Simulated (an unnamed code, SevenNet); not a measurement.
## Bulk modulus of Ca2ZnN2 (I4/mmm, No. 139) at several levels of theory

No measured value is used here.

```csv
level (code),value (GPa),cell (Å³/atom)
SevenNet-0,66.2,16.37
SevenNet-l3i5,72.4,16.35
PBE (unnamed code),?,16.26
PBEsol (unnamed code),86.2,15.62
r²SCAN (unnamed code),86.7,15.95
```

Q: Some entries are withheld; supply them.

A: 
- PBE (unnamed code), value (GPa): 78.4

PBE, PBEsol, r²SCAN: the bulk modulus is −V dP/dV from two relaxed cells at ±2 % in volume. Each level is taken at its own relaxed cell. Cutoffs differ between the levels. The unnamed code's density-functional and Hartree–Fock values are scalar-relativistic unless marked +SOC, with PAW data made under PBE.

Machine-learned potentials (SevenNet-0, SevenNet-l3i5) are trained on DFT data: a solid inside that data is no test of them.
